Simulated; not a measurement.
The parent structure is Rh in the fcc (Cu type) structure (space group Fm-3m, No. 225; a = 3.8322 Å; relaxed with 0.1 eV smearing). Axes: x, y, z lie along the cube axes.

Method: PBE, PAW, cutoff 420 eV, no spin-orbit coupling, earlier PAW set.

Base values:

| Quantity | Value |
|---|---|
| Volume per atom | 14.07 Å³ |

Perturbation: compressive biaxial strain of 1.13 % in the plane normal to [001], as in epitaxy on a mismatched substrate; the out-of-plane cell vector and the atoms relax.

What happens to the volume per atom?

The volume per atom decreases by 0.18 Å³ (14.07 Å³ → 13.89 Å³).

Estimate the effect on the in-plane stress.

The mean in-plane stress (compression positive) amounts to +5.1 GPa.

Stability against distortions was not tested. The final runs are not spin-polarised.
